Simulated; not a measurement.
System: zinc-blende ZnO (metastable phase). Method: PBE (plane waves, PAW).

Settings: plane-wave cutoff 520 eV, 12×12×12 k mesh, Fermi–Dirac smearing 0.01 eV, scalar-relativistic PAW data made under PBE.

The cell is scaled about its equilibrium volume:

```csv
V (Å³/atom),P (GPa),direct gap at Γ (eV)
11.570,9.18,0.728
11.816,5.78,0.700
12.062,2.73,0.672
12.308,0.00,0.644
12.554,-2.45,0.616
12.800,-4.65,0.589
13.046,-6.62,0.561
```

A straight line through the gaps at Γ against ln V gives a volume deformation potential dE_g(Γ)/d ln V of -1.4 eV: the gap at Γ widens under compression.

Measured, for comparison: band gap 3.27 eV (temperature not stated, no zero-point or thermal correction, thin film (phase not grown in bulk); the source names no primary; as tabulated in Aras and Kılıç (2014), arXiv:1312.4272).

Note: the relaxation could not lower the start's symmetry, so the cell can be a saddle point above a distorted one.
